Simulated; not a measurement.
The parent structure is PbO (space group P4/nmm, No. 129; a = 4.034 Å, c = 4.995 Å; layered, stacked along the Cartesian z axis). Axes: x, y, z lie along a, b, c of the conventional cell.

Method: PBE-D3(BJ), PAW, cutoff 420 eV, spin-orbit coupling left out.

Now apply this change: the cell is scaled by 1.0064 in all directions; the atoms relax in the strained cell.

**Question.** Predict the stress tensor and what it implies for the stiffness.

**Answer.** Stress of the strained cell less that of the base (GPa, compression positive):
```
  -0.87    0.00    0.00
   0.00   -0.87    0.00
   0.00    0.00   -0.29
```

Then B = −ΔP/(ΔV/V₀) with ΔV/V₀ = 0.0193 gives secant stiffness values (nonlinear terms included at this strain): B (at held cell shape, above the free-shape value) ≈ 35 GPa.

Whether these cells are dynamically stable was not tested. The D3 term's C6 switches between coordination references near this geometry, which can add small steps to energies.
